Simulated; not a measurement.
# A computed series for GaS: response to strain

The reference is GaS in the beta-GaS type structure (space group P6_3/mmc, No. 194; a = 3.591 Å, c = 15.450 Å; layered, stacked along the Cartesian z axis). Axes: x lies along a and z along c of the hexagonal cell.

Strains are applied to the cell and any free atomic positions relax; under biaxial strain the out-of-plane vector relaxes too.

Level of theory: PBE-D3(BJ) (plane waves to 420 eV, PAW, no SOC), earlier PAW set.

Notes on the quantities. pressure: mean of the normal stresses, compression positive.

```tsv
case	band gap	volume per atom	hole mass	gap character	pressure
base	1.56 eV	21.57 Å³	0.15 mₑ along c, 2.6 mₑ across (at Γ)	indirect, Γ → M	0.00 GPa
biaxial strain +0.85 %, plane normal [001], relaxed out of plane	1.45 eV	21.84 Å³	0.15 mₑ out of plane, 2.4 mₑ in plane (at Γ)	direct at Γ	-0.74 GPa
isotropic strain −1.95 %	___	20.33 Å³	___	indirect, Γ → M	___
tensor shear ε_xz = +1.55 %	1.55 eV	21.56 Å³	2.8 mₑ along x, 2.5 mₑ along y, 0.15 mₑ along z (at Γ)	indirect, Γ → V₂	0.03 GPa
```

**Question.** What belongs in the blanks?

**Answer.** 
- isotropic strain −1.95 %, band gap: 1.47 eV
- isotropic strain −1.95 %, hole mass: 0.14 mₑ along c, 2.3 mₑ across (at Γ)
- isotropic strain −1.95 %, pressure: 2.71 GPa

Masses are band curvatures over ±0.01 Å⁻¹ around the edge. Stability against distortions was not tested. Labels are those of the standard path for the cell's own space group.

The program is an electronic-structure code.
